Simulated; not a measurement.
**Equilibrium lattice constant a of CaWO4 (I4₁/a, No. 88) at several levels of theory**

No measured value is used here. The r²SCAN-D4 run warned that an interatomic distance lies near a switch of the dispersion term, which can move the cell at that level.

```json
[
 {"level (code)": "LDA", "value (Å)": "5.152"},
 {"level (code)": "PBEsol", "value (Å)": "?"},
 {"level (code)": "r²SCAN", "value (Å)": "5.243"},
 {"level (code)": "r²SCAN-D4", "value (Å)": "5.227"},
 {"level (code)": "r²SCAN+rVV10", "value (Å)": "5.217"}
]
```

### Question
What belongs in the gaps?

### Answer

- PBEsol, value (Å): 5.223

Density-functional levels without +SOC have no spin–orbit coupling. The program's density-functional and Hartree–Fock values are scalar-relativistic unless marked +SOC, with PAW data made under PBE.
